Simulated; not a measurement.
MnP (Pnma, No. 62) was calculated with BLYP (PAW).

Numerical settings: plane-wave cutoff 520 eV, 18×10×10 k mesh (along the axes of the cell as run), Fermi–Dirac smearing 0.05 eV, spin-polarised with parallel moments, scalar-relativistic PAW data made under PBE.

Energies at three volumes about the minimum:

| V (Å³/atom) | E − E_lowest (meV/atom) |
|---|---|
| 12.619 | 2.20 |
| 12.876 | 0.00 |
| 13.134 | 2.05 |

Task: Fit a parabola by hand: where is the minimum, and what is the bulk modulus?

Result: Slopes: (0.00 − 2.20)/(12.876 − 12.619) = -8.560 and (2.05 − 0.00)/(13.134 − 12.876) = 7.946 meV/Å³. Curvature E″ = 2 × (7.946 − (-8.560))/(13.134 − 12.619) = 64.101 meV/Å⁶. From the middle of the first interval, the slope vanishes at V0 = 12.7475 − (-8.560)/64.101 = 12.881 Å³/atom. B = V0 E″ = 12.881 × 64.101 meV/Å³ × 0.1602 GPa per meV/Å³ = 132 GPa. The full Birch–Murnaghan fit to all volumes gives V0 = 12.876 Å³/atom and B0 = 132 GPa.

Shape and atoms are relaxed at each volume.

Note: the magnetic order was assumed, not searched for or taken from measurement; the moments ended far under their starting size, a low-moment state that need not be the lowest; the bulk modulus comes from volumes at which shape and atoms were relaxed.
